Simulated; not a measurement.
A self-consistent single point of a (101) slab of Ni3Fe (cut from a parent of space group no. 221; 12 atoms in the cell) with the unnamed code.

Method: PBE, PAW files (plane waves; the unnamed code).

```yaml
crystal:
  lattice:
    - [3.60325, 0.00000, 0.00000]
    - [0.00000, 5.09577, 0.00000]
    - [0.00000, 0.00000, 20.27550]
  atoms:
    - { symbol: Fe, position: [0.00000, 0.45816, 0.40715], spin: 4.0 }
    - { symbol: Fe, position: [0.00000, 0.95816, 0.53095], spin: 4.0 }
    - { symbol: Fe, position: [0.00000, 0.45816, 0.65476], spin: 4.0 }
    - { symbol: Ni, position: [0.50000, 0.20816, 0.34524], spin: 2.0 }
    - { symbol: Ni, position: [0.00000, 0.95816, 0.40715], spin: 2.0 }
    - { symbol: Ni, position: [0.50000, 0.70816, 0.34524], spin: 2.0 }
    - { symbol: Ni, position: [0.50000, 0.70816, 0.46905], spin: 2.0 }
    - { symbol: Ni, position: [0.00000, 0.45816, 0.53095], spin: 2.0 }
    - { symbol: Ni, position: [0.50000, 0.20816, 0.46905], spin: 2.0 }
    - { symbol: Ni, position: [0.50000, 0.20816, 0.59285], spin: 2.0 }
    - { symbol: Ni, position: [0.00000, 0.95816, 0.65476], spin: 2.0 }
    - { symbol: Ni, position: [0.50000, 0.70816, 0.59285], spin: 2.0 }
```
(The spins are starting values, not results.)

Reference input (self-consistent single point, DFT, PBE, plane waves, PAW files): basis.ecutwfc = 420 eV; kpoints.mp_grid.grid = 7 5 1; hamiltonian.xc = pbe; hamiltonian.pseudopotentials = {kind: paw} (the program's default PAW files); magnetization.spin_polarized = true; scf.occupations.method = cold; scf.occupations.width = 0.136 eV. This run's input differs from it in these lines:

Unnamed-code input:
```diff
@@ -22,3 +22,3 @@
 kpoints:
-  mp_grid: { grid: [7, 5, 1] }
+  mp_grid: { grid: [9, 6, 1] }
 hamiltonian:
```

The program printed (abridged):

```
SCF iter   1: F=—  HF=-65988.854733 eV  |F-HF|=—  |Δ(HF+E_count)|=         —  Δρ=8.12e-2 (↑8.12e-2 ↓6.80e-2)  dr2=1.90e1  dr2_m=1.80e1  M=17.472 μB ∫|m|=18.375 μB  β_m=0.30  ethr=3.10e-3  ⟨swp⟩=11.8  Hψ=31996  notcnv=0  defer=187
Mixer restart at iter 1: flushing history
all-band conjugate gradients solve this SCF's bands
preconditioner: auto → LDOS
spin=Collinear: LDOS preconditioning applied to the charge; magnetization (m = ρ↑ − ρ↓) channel mixes plain (no charge-response kernel on spin).
   [... lines left out ...]
SCF iter  22: F=—  HF=-65994.310497 eV  |F-HF|=—  |Δ(HF+E_count)|=   1.94e-7  S|Δr|=    0.00e0  Δρ=8.47e-6 (↑4.70e-6 ↓8.47e-6)  dr2=4.17e-7  dr2_m=2.11e-8  M=15.539 μB ∫|m|=17.035 μB  β_m=0.65  ethr=3.59e-10  ⟨swp⟩=2.4  Hψ=6923  notcnv=0  defer=881
SCF iter  23: F=-65994.310497 eV  HF=-65994.310497 eV  |F-HF|=6.61e-8  |Δ(HF+E_count)|=   7.65e-8  S|Δr|=    0.00e0  Δρ=1.94e-6 (↑1.14e-6 ↓1.94e-6)  dr2=8.15e-9  dr2_m=6.01e-9  M=15.539 μB ∫|m|=17.035 μB  ethr=4.76e-11  ⟨swp⟩=14.4  Hψ=34626  notcnv=0
SCF 1 converged in 23 iterations: F = -65994.310497 eV  dr2 = 8.15e-9
Stability not checked (fill_not_monotonic)
Magnetization: 15.5386 μB (112.7693 up, 97.2307 down)
Absolute magnetization: 17.0506 μB (∫|ρ↑−ρ↓|, with the PAW one-centre terms)
Spin contamination: 0.3579 ħ² per cell (⟨S²⟩ above its minimum at these occupations)
Per-site moments (μB) at R_I (Å): [(2.9635851827618627, 1.0354525508249999), (2.9636919055901783, 1.0354525508249999), (3.188393589815918, 1.03546091446875), (0.8209220481874959, 1.03546091446875), (0.7035391515054915, 1.0354525508249999), [...]
Free energy (F): -65994.310497 eV
Internal energy: -65994.299686 eV  (E = F + TS)
   [... lines left out ...]
Fermi energy:    3.861636 eV
   [... lines left out ...]
  atom  12  Ni     0.00000000    -0.03512777     0.47381149
--- Stress (GPa, compression-positive) ---
       -4.813983       0.000000       0.000000
        0.000000      -4.664136       0.000000
        0.000000       0.000000      -3.172521
  P = ⅓ Tr σ = -4.2169 GPa (-42.169 kbar)
  The stress holds the Pulay correction. Without it, at fixed plane waves, as pw.x and ABINIT print it: P = -4.2619 GPa
```

The run converged in 23 iterations. 

The starting cell has typed, rounded lattice constants, without a prior relaxation at this level. The slab is cut from that crystal, and its faces are unrelaxed. Its lattice was rescaled in the plane by a random factor within 2.5 % of one. The magnetic order is the one reached from the typed start; others were not searched systematically. The two faces of this cut differ, and no dipole correction was used.

These are the values that this program gave, and no reference: magnetic slabs can end in a higher state.

Cost on one core of a shared machine: roughly 7 min.
